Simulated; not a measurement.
The parent structure is CsSnBr$_{3}$ in the cubic perovskite structure (space group Pm-3m, No. 221; a = 5.7645 Å).

It is then changed as follows: Au takes the place of Br on all its sites; the structure is relaxed again.

Levels (PAW, earlier PAW set): PBEsol (420 eV, no spin-orbit coupling); PBEsol+SOC (420 eV, spin-orbit coupling included).

The geometry is relaxed with PBEsol.

* **PBEsol pressure**: 0.0 GPa

Q: Predict the pressure from PBEsol+SOC.

A: The pressure goes from zero to -0.3 GPa.

Single points use the geometry relaxed with PBEsol. Differences between runs with and without spin-orbit coupling are approximate. Stability against distortions was not tested. As relaxed here, CsSnAu3 is a hypothetical phase, not in the database extracts checked. Many cubic perovskites are stable only at high temperature; tilts and polar distortions were not tested.
